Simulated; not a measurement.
A structure of AlV2C (211 MAX phase start, 32-atom cell) (held in this type by symmetry, stable or not) off equilibrium:

```yaml
crystal:
  lattice:
    - [5.77520, 0.00000, 0.00000]
    - [-2.88760, 5.00147, 0.00000]
    - [0.00000, 0.00000, 13.10482]
  atoms:
    - { symbol: V, position: [0.16667, 0.33333, 0.08401] }
    - { symbol: V, position: [0.16667, 0.83333, 0.08401] }
    - { symbol: V, position: [0.66667, 0.33333, 0.08401] }
    - { symbol: V, position: [0.66667, 0.83333, 0.08401] }
    - { symbol: V, position: [0.33333, 0.16667, 0.91599] }
    - { symbol: V, position: [0.33333, 0.66667, 0.91599] }
    - { symbol: V, position: [0.83333, 0.16667, 0.91599] }
    - { symbol: V, position: [0.83333, 0.66667, 0.91599] }
    - { symbol: V, position: [0.33333, 0.16667, 0.58401] }
    - { symbol: V, position: [0.33333, 0.66667, 0.58401] }
    - { symbol: V, position: [0.83333, 0.16667, 0.58401] }
    - { symbol: V, position: [0.83333, 0.66667, 0.58401] }
    - { symbol: V, position: [0.16667, 0.33333, 0.41599] }
    - { symbol: V, position: [0.16667, 0.83333, 0.41599] }
    - { symbol: V, position: [0.66667, 0.33333, 0.41599] }
    - { symbol: V, position: [0.66667, 0.83333, 0.41599] }
    - { symbol: Al, position: [0.16667, 0.33333, 0.75000] }
    - { symbol: Al, position: [0.16667, 0.83333, 0.75000] }
    - { symbol: Al, position: [0.66667, 0.33333, 0.75000] }
    - { symbol: Al, position: [0.66667, 0.83333, 0.75000] }
    - { symbol: Al, position: [0.33333, 0.16667, 0.25000] }
    - { symbol: Al, position: [0.33333, 0.66667, 0.25000] }
    - { symbol: Al, position: [0.83333, 0.16667, 0.25000] }
    - { symbol: Al, position: [0.83333, 0.66667, 0.25000] }
    - { symbol: C, position: [0.00000, 0.00000, 0.00000] }
    - { symbol: C, position: [0.00000, 0.50000, 0.00000] }
    - { symbol: C, position: [0.50000, 0.00000, 0.00000] }
    - { symbol: C, position: [0.50000, 0.50000, 0.00000] }
    - { symbol: C, position: [0.00000, 0.00000, 0.50000] }
    - { symbol: C, position: [0.00000, 0.50000, 0.50000] }
    - { symbol: C, position: [0.50000, 0.00000, 0.50000] }
    - { symbol: C, position: [0.50000, 0.50000, 0.50000] }
```

Computed with PBE (plane waves to 420 eV, PAW). Spin–orbit coupling is left out; the runs are not spin-polarised. Its k-point mesh 6×6×3, Fermi–Dirac width 0.05 eV.

Task: What forces act on the atoms (eV/Å, in the order given), and what is the pressure?

Result: 
```tsv
atom	Fx	Fy	Fz
V1	0.000	0.000	0.550
V2	0.000	0.000	0.550
V3	0.000	0.000	0.550
V4	0.000	0.000	0.550
V5	0.000	0.000	-0.550
V6	0.000	0.000	-0.550
V7	0.000	0.000	-0.550
V8	0.000	0.000	-0.550
V9	0.000	0.000	0.550
V10	0.000	0.000	0.550
V11	0.000	0.000	0.550
V12	0.000	0.000	0.550
V13	0.000	0.000	-0.550
V14	0.000	0.000	-0.550
V15	0.000	0.000	-0.550
V16	0.000	0.000	-0.550
Al17	0.000	0.000	0.000
Al18	0.000	0.000	0.000
Al19	0.000	0.000	0.000
Al20	0.000	0.000	0.000
Al21	0.000	0.000	0.000
Al22	0.000	0.000	0.000
Al23	0.000	0.000	0.000
Al24	0.000	0.000	0.000
C25	0.000	0.000	0.000
C26	0.000	0.000	0.000
C27	0.000	0.000	0.000
C28	0.000	0.000	0.000
C29	0.000	0.000	0.000
C30	0.000	0.000	0.000
C31	0.000	0.000	0.000
C32	0.000	0.000	0.000
```

Pressure: 4.23 GPa.
